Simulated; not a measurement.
Base system: BeS in the zinc blende structure (space group F-43m, No. 216; a = 4.838 Å). Axes: x, y, z lie along the cube axes.

All numbers come from DFT with PBEsol, PAW potentials and a 420 eV plane-wave cutoff, scalar-relativistic without spin-orbit coupling.

Base values:

The band gap is 2.91 eV.

One thing is altered: biaxial strain −1.50 %, plane normal [001], relaxed out of plane (Cartesian); in-plane vectors clamped, the third vector and the atoms free.

**Question.** How does this affect the band gap?

**Answer.** The band gap shrinks by 0.165 eV to 2.74 eV.

No phonon test of stability was made.
